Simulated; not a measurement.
## SiO2, response to strain

Base system: SiO₂ in the rutile structure (space group P4_2/mnm, No. 136).

```xyz
6
Lattice="4.2361 0.0000 0.0000 0.0000 4.2361 0.0000 0.0000 0.0000 2.6904" Properties=species:S:1:pos:R:3 pbc="T T T"
Si     0.0000     0.0000     0.0000
Si     2.1180     2.1180     1.3452
O      1.3004     1.3004     0.0000
O      3.4184     0.8176     1.3452
O      0.8176     3.4184     1.3452
O      2.9357     2.9357     0.0000
```

Strains are applied to the cell and any free atomic positions relax.

All numbers come from an electronic-structure code, PBE, PAW, cutoff 420 eV, without spin-orbit coupling.

Candidates:
(a) isotropic strain −0.60 %
(b) isotropic strain −3.00 %
(c) isotropic strain −2.40 %

Notes on the quantities. energy relative to the base: free energy F.

Problem. Order them by energy relative to the base, lowest first.

Solution. (a) isotropic strain −0.60 % (+2.3 meV/atom), (c) isotropic strain −2.40 % (+39 meV/atom), (b) isotropic strain −3.00 % (+63 meV/atom)

No phonon test of stability was made.
